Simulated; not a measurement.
## Al3Ni2: response to strain

Consider Al₃Ni₂ (space group P-3m1, No. 164; non-magnetic; a cell from a computed database, its experimental status unchecked).

```
CELL_PARAMETERS angstrom
      4.00344     0.00000     0.00000
     -2.00172     3.46708     0.00000
      0.00000     0.00000     4.85935
ATOMIC_POSITIONS crystal
  Al 0.00000 0.00000 0.00000
  Al 0.33333 0.66667 0.64767
  Al 0.66667 0.33333 0.35233
  Ni 0.33333 0.66667 0.14567
  Ni 0.66667 0.33333 0.85433
```

Cartesian axes are those of the cell as printed.

Strains are applied to the cell and any free atomic positions relax; under biaxial strain the out-of-plane vector relaxes too.

Computed with an electronic-structure code, PBEsol, PAW, cutoff 420 eV, scalar-relativistic without spin-orbit coupling.

Notes on the quantities. pressure: mean of the normal stresses, compression positive.

```csv
variant,pressure,volume per atom
base,0.0 GPa,13.49 Å³
"biaxial strain −0.56 %, plane normal [001], relaxed out of plane",…,…
isotropic strain −0.13 %,0.6 GPa,13.44 Å³
isotropic strain +2.63 %,-9.4 GPa,14.58 Å³
```

### Question
Fill in the withheld entries from the trend.

### Answer

- biaxial strain −0.56 %, plane normal [001], relaxed out of plane, pressure: 1.2 GPa
- biaxial strain −0.56 %, plane normal [001], relaxed out of plane, volume per atom: 13.38 Å³

Without a gap, meshes like the base's 13×13×10 leave anisotropic stresses uncertain by several tenths of a GPa, and small strain energies with them. Stability against distortions was not tested. Seeded moments were not kept for the base. All final runs are without spin polarisation.
